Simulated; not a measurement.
Junctions of BeTe and ZnSe (001), zinc blende type, 6/6 superlattices on the lattice of BeTe with an added in-plane strain; offsets are ZnSe less BeTe, HSE06 edges on the PBE line-up. Strains without a usable line-up are left out.

Values marked by level come from PBE (plane waves to 420 eV, PAW); HSE06 (plane waves to 420 eV, PAW). Geometries and values that name no level are of the first. Spin–orbit coupling is left out; with elements this heavy it can move edges by tenths of an eV. HSE06 ran on meshes of its own (5×5×4); its edges and gaps are taken over the mesh and over extra points off it, mostly where PBE has its edges.

```tsv
lattice	added strain (%)	conduction offset (eV)
BeTe	-3	-0.89
BeTe	-1	-1.03
BeTe	0	-1.11
BeTe	1	-1.06
BeTe	3	-0.99
```

**Question.** Does y = a + b x describe these rows, with x the second column and y the third?

**Answer.** Poorly. Fitted to all rows but the one at x = 1, it gives a = -1.009 and b = -0.0147 and misses them by 0.073 (root mean square), 33 % of their range.
